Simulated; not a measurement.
# A computed series for AlN: response to strain

Base system: AlN in the wurtzite structure (space group P6_3mc, No. 186; a = 3.130 Å, c = 5.018 Å). Axes: x lies along a and z along c of the hexagonal cell.

Strains are applied to the cell and any free atomic positions relax; under biaxial strain the out-of-plane vector relaxes too.

Levels (PAW): PBE (420 eV, scalar-relativistic without spin-orbit coupling); PBEsol (420 eV, spin-orbit coupling left out).

The base cell above is that of PBE; each level relaxes its own structures.

Notes on the quantities. pressure: mean of the normal stresses, compression positive.

```tsv
case	pressure, PBE	pressure, PBEsol
biaxial strain −2.49 %, plane normal [001], relaxed out of plane	8.17 GPa	8.26 GPa
biaxial strain −2.28 %, plane normal [001], relaxed out of plane	7.42 GPa	7.50 GPa
biaxial strain +4.19 %, plane normal [001], relaxed out of plane	-10.37 GPa	-10.43 GPa
isotropic strain −2.01 %	13.26 GPa	…
strain tensor (xx, yy, zz, yz, xz, xy) = (+2.47, −0.08, −0.04, +0.50, +0.34, +0.81) %	-4.44 GPa	…
```

What belongs in the blanks?


- isotropic strain −2.01 %, pressure, PBEsol: 13.77 GPa
- strain tensor (xx, yy, zz, yz, xz, xy) = (+2.47, −0.08, −0.04, +0.50, +0.34, +0.81) %, pressure, PBEsol: -4.63 GPa

The two levels differ by at most about 0.51 GPa. They put the cases in the same order.

No phonon test of stability was made.
